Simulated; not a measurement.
## fcc Pt (1 1 1) on corundum In2O3 (0 0 1) (film strained to the substrate, started from cuts of the bulks and a machine-learned relaxation; slabs In12O18 and Pt16, both on their bulk formulas)

A periodic stack without vacuum, fcc Pt (1 1 1) on corundum In2O3 (0 0 1) (film strained to the substrate, started from cuts of the bulks and a machine-learned relaxation; slabs In12O18 and Pt16, both on their bulk formulas): substrate slab In12O18, film Pt16, surface cells [[0, 1], [-1, 0]] and [[2, 0], [0, 2]], film strained by -0.7 and -0.7 %, outermost planes In/In and Pt/Pt as cut, which need not be the usual terminations.

The start was prepared with a machine-learned potential, and the result is one local minimum, with the in-plane cell held and forces under 0.04 eV/Å; the film can end far from its bulk form.

All values below come from PBE (plane waves to 420 eV, PAW). Scalar-relativistic, without spin–orbit coupling; the runs are not spin-polarised; PBE gaps are too small against experiment. Its k-point mesh 6×6×1, Fermi–Dirac width 0.05 eV.

The interface area is 26.9 Å², the period is 24.93 Å and the heights between the nearest atoms of the two slabs at the two interfaces is 2.15 and 2.17 Å. The In–Pt contacts across the interfaces within 1.22 times the sum of covalent radii is 2, mean 2.59 Å.

```xyz
46
Lattice="5.5731 -0.0007 0.1692 2.7859 4.8282 0.1263 2.8644 1.4262 25.0413" Properties=species:S:1:pos:R:3 pbc="T T T"
In     6.2936     3.1182     2.9610
In     9.0714     4.7269     3.4901
In     3.5553     1.5193     1.4642
In     3.4164     1.5029     5.2619
O      7.0573     1.6254     4.4689
O      5.6055     1.4387     1.8419
O      7.0864     4.5972     4.4699
O      8.2101     3.2857     2.1358
O      4.5679     3.1229     4.4023
O      5.2252     4.6146     1.8892
In     8.9087     4.6988     7.8692
In     3.3114     1.4683     8.4239
In     6.1760     3.1049     6.0409
In     6.0442     3.0613    10.2519
O      4.1169     3.2521     9.3234
O      8.1024     2.9137     6.9761
O      6.8854     1.2888     9.3743
O      5.3348     4.8776     6.9218
O      7.2080     4.6663     9.4137
O      5.0115     1.5007     6.8848
In     3.1469     1.4418    12.8038
In     5.9235     3.0503    13.3325
In     8.8021     4.6627    11.0319
In     8.6567     4.6522    14.8201
O      6.6068     4.7335    14.4433
O      5.1579     4.5450    11.8288
O      4.0051     2.8867    14.1527
O      5.1381     1.5665    11.8346
O      6.9923     1.5671    14.4371
O      7.6492     3.0425    11.8970
Pt     3.1159     4.4569    17.2273
Pt     1.6930     2.0317    16.7373
Pt     5.9514     4.4977    16.8978
Pt     4.4921     2.0770    17.1011
Pt     6.5427     3.1946    19.2946
Pt     7.8765     5.6533    19.6834
Pt     3.7291     3.1870    19.5470
Pt     5.1215     5.5974    19.2372
Pt     4.3425     1.9675    21.9028
Pt     5.7379     4.3751    21.5985
Pt     7.1599     1.9058    21.6286
Pt     8.4959     4.3630    22.0144
Pt     4.9798     5.4836    24.0448
Pt     3.5232     3.0622    24.2514
Pt     7.7782     5.5243    24.3918
Pt     6.3510     3.0983    23.9227
```
